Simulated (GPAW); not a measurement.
A self-consistent single point of a sheet of TiS2 (3 atoms in the cell) with GPAW

Method: PBE, GPAW PAW datasets PBE (gpaw-data 1.0.1) (plane waves; GPAW).

Input:

```python
from ase import Atoms
from ase.units import GPa
from gpaw import GPAW

atoms = Atoms(['Ti', 'S', 'S'],
              cell=[[3.423749, 0.000000, 0.000000],
                    [-1.711874, 2.965053, 0.000000],
                    [0.000000, 0.000000, 16.783707]],
              positions=[[-0.001126, -0.012661, 8.429617],
                         [0.011973, 1.958738, 9.772683],
                         [1.701027, 1.018979, 6.973278]],
              pbc=True)

calc = GPAW(mode={'name': 'pw', 'ecut': 850},
            xc='PBE',
            kpts={'size': (8, 8, 1), 'gamma': True},
            occupations={'name': 'methfessel-paxton', 'width': 0.136, 'order': 0},
            nbands=-9,
            convergence={'density': 1e-05},
            symmetry={'symmorphic': False, 'tolerance': 0.0005},
            maxiter=120,
            txt='-')

atoms.calc = calc

energy = atoms.get_potential_energy()
print('Energy (eV):', round(energy, 6))
forces = atoms.get_forces()
print('Forces (eV/Ang):')
print(forces.round(5))
stress = atoms.get_stress()
print('Stress (GPa, Voigt):', (stress / GPa).round(4))
```

Log, with long lists cut:

```
Input parameters:
  convergence: {density: 1e-05}
  kpts: {gamma: True,
         size: (8, 8, 1)}
  maxiter: 120
  mode: {ecut: 850,
         name: pw}
  nbands: -9
  occupations: {name: methfessel-paxton,
                order: 0,
                width: 0.136}
  symmetry: {symmorphic: False,
             tolerance: 0.0005}
  xc: PBE

species:
  Ti:
    name: Titanium
    Z: 22.0
    valence: 12
    core: 10
    charge: 0.0
    file: Ti.PBE.gz

    # Using partial waves for Ti as LCAO basis

  S:
    name: Sulfur
    Z: 16.0
    valence: 6
    core: 10
    charge: 0.0
    file: S.PBE.gz

    # Using partial waves for S as LCAO basis

Reference energy: -44939.254077  # eV

Spin-paired calculation

Convergence criteria:
 Maximum [total energy] change in last 3 cyles: 0.0005 eV / valence electron
 Maximum integral of absolute [dens]ity change: 1e-05 electrons / valence electron
 Maximum integral of absolute [eigenst]ate change: 4e-08 eV^2 / valence electron
 Maximum number of scf [iter]ations: 120

Symmetries present (total): 1
Symmetries with fractional translations: 0
64 k-points: 8 x 8 x 1 Monkhorst-Pack grid + [1/16,1/16,0.000000]
34 k-points in the irreducible part of the Brillouin zone
       k-points in crystal coordinates                weights
   0:     0.00000000    0.00000000    0.00000000          1/64
   1:     0.00000000    0.12500000    0.00000000          2/64
   2:     0.00000000    0.25000000    0.00000000          2/64
   [... 7 lines left out ...]
          ...
  33:     0.50000000    0.50000000    0.00000000          1/64

Wave functions: Plane wave expansion
  Cutoff energy: 850.000 eV
  Number of coefficients (min, max): 9538, 9616
  Pulay-stress correction: 0.000000 eV/Ang^3 (de/decut=0.000000)

Occupation numbers: Methfessel-Paxton:
  width: 0.1360  # eV
  order: 0

Eigensolver

Densities:
  Coarse grid: 24*24*120 grid
  Fine grid: 48*48*240 grid
  Total Charge: 0.000000

Density mixing:
  Method: separate
  Backend: pulay
  Linear mixing parameter: 0.05
  old densities: 5
  Damping of long wavelength oscillations: 50

Hamiltonian:
  XC and Coulomb potentials evaluated on a 48*48*240 grid
  External potential:
    NoExternalPotential

XC parameters: PBE with 2 nearest neighbor stencil

Number of atoms: 3
Number of atomic orbitals: 21
Number of bands in calculation: 21
Number of valence electrons: 24
Bands to converge: occupied

Density initialized from atomic densities
  21 bands from LCAO basis set

Atomic positions and initial magnetic moments

Positions:
   0 Ti    -0.001126   -0.012661    8.429617    ( 0.0000,  0.0000,  0.0000)
   1 S      0.011973    1.958738    9.772683    ( 0.0000,  0.0000,  0.0000)
   2 S      1.701027    1.018979    6.973278    ( 0.0000,  0.0000,  0.0000)

Unit cell:
           periodic     x           y           z      points  spacing
  1. axis:    yes    3.423749    0.000000    0.000000    24     0.1235
  2. axis:    yes   -1.711874    2.965053    0.000000    24     0.1235
  3. axis:    yes    0.000000    0.000000   16.783707   120     0.1399

  Lengths:   3.423749   3.423748  16.783707
  Angles:   90.000000  90.000000 119.999998

Effective grid spacing dv^(1/3) = 0.1351

     iter     time        total  log10-change:
                         energy   eigst   dens
iter:   1 --:--:--   -19.580125
iter:   2 --:--:--   -19.348710   -0.89  -1.12
iter:   3 --:--:--   -18.866569   -1.61  -1.16
iter:   4 --:--:--   -18.809407   -2.46  -1.34
iter:   5 --:--:--   -18.899967   -1.28  -1.41
iter:   6 --:--:--   -18.839972   -2.20  -1.58
iter:   7 --:--:--   -18.768670   -2.28  -1.65
iter:   8 --:--:--   -18.761212   -2.33  -1.94
iter:   9 --:--:--   -18.760097c  -3.83  -2.56
iter:  10 --:--:--   -18.760036c  -4.68  -2.76
iter:  11 --:--:--   -18.759938c  -4.58  -2.79
iter:  12 --:--:--   -18.759860c  -4.97  -2.90
iter:  13 --:--:--   -18.759885c  -4.79  -3.04
iter:  14 --:--:--   -18.759827c  -5.46  -3.18
iter:  15 --:--:--   -18.759848c  -5.74  -3.30
iter:  16 --:--:--   -18.759848c  -6.50  -3.56
iter:  17 --:--:--   -18.759840c  -6.31  -3.73
iter:  18 --:--:--   -18.759837c  -7.10  -3.96
iter:  19 --:--:--   -18.759830c  -7.30  -4.05
iter:  20 --:--:--   -18.759830c  -7.59c -4.29
iter:  21 --:--:--   -18.759831c  -8.05c -4.38
iter:  22 --:--:--   -18.759831c  -8.39c -4.47
iter:  23 --:--:--   -18.759831c  -8.51c -4.50
iter:  24 --:--:--   -18.759832c  -8.23c -4.57
iter:  25 --:--:--   -18.759832c  -8.88c -4.79
iter:  26 --:--:--   -18.759831c  -8.91c -4.89
iter:  27 --:--:--   -18.759831c  -9.18c -5.08c

Converged after 27 iterations.

Dipole moment: (0.044973, 0.227253, 0.023966) |e|*Ang

Energy contributions relative to reference atoms: (reference = -44939.254077)

Kinetic:        +20.689894
Potential:      -23.467735
External:        +0.000000
XC:             -16.309841
Entropy (-ST):   -0.005459
Local:           +0.330581
SIC:             +0.000000
--------------------------
Free energy:    -18.762561
Extrapolated:   -18.759831

Showing only first 2 kpts
 Kpt  Band  Eigenvalues  Occupancy
  0    10     -1.91361    1.54126
  0    11     -1.85931    1.13994
  0    12     -1.44250    0.00003
  0    13     -1.42099    0.00001

  1    10     -2.87726    2.00000
  1    11     -2.51632    2.00000
  1    12     -1.26758    0.00000
  1    13     -0.80052    0.00000

Fermi level: -1.84235

Gap: 0.092 eV
Transition (v -> c):
  (s=0, k=0, n=11, [0.00, 0.00, 0.00]) -> (s=0, k=4, n=12, [0.00, 0.50, 0.00])
Direct/indirect transitions are different
Direct gap: 0.417 eV
Transition at: (s=0, k=0, n=11, [0.00, 0.00, 0.00])
Energy (eV): -18.759831

Forces in eV/Ang:
  0 Ti    0.02557   -0.01472   -0.77806
  1 S    -0.08926    0.15692    0.64569
  2 S     0.06373   -0.14204    0.13239

Stress tensor:
    -0.001130    -0.000399     0.001249
    -0.000399    -0.002384    -0.002453
     0.001249    -0.002453    -0.003749
Stress (GPa, Voigt): [-0.1811 -0.382  -0.6007 -0.393   0.2002 -0.0639]
```

The run converged in 27 iterations. GPAW prints stress with tension positive.

The starting cell was generated: these elements placed on a structure prototype, without a prior relaxation; it need not be a known phase or ordering of this composition. Its atoms were displaced at random. Spin polarisation is off, so a magnetic state, if there is one, cannot be reached. The log's line on a gap gives a spacing of levels on this mesh, which the program prints for metals too.

Cost on one core of a shared machine: roughly 80 s.
